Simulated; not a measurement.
# Response to strain in RbBr

Start from RbBr in the rock salt structure (space group Fm-3m, No. 225; a = 7.018 Å).

Strains are applied to the cell and any free atomic positions relax.

Computed with PBE (PAW, scalar-relativistic without spin-orbit coupling).

Candidates:
(a) isotropic strain +0.50 %
(b) isotropic strain +1.50 %
(c) isotropic strain +3.00 %
(d) isotropic strain +2.00 %

Notes on the quantities. energy relative to the base: free energy F.

Question: Order them by energy relative to the base, lowest first.

Answer: (a) isotropic strain +0.50 % (+0.3 meV/atom), (b) isotropic strain +1.50 % (+3.0 meV/atom), (d) isotropic strain +2.00 % (+5.3 meV/atom), (c) isotropic strain +3.00 % (+12 meV/atom)

Stability against distortions was not tested.
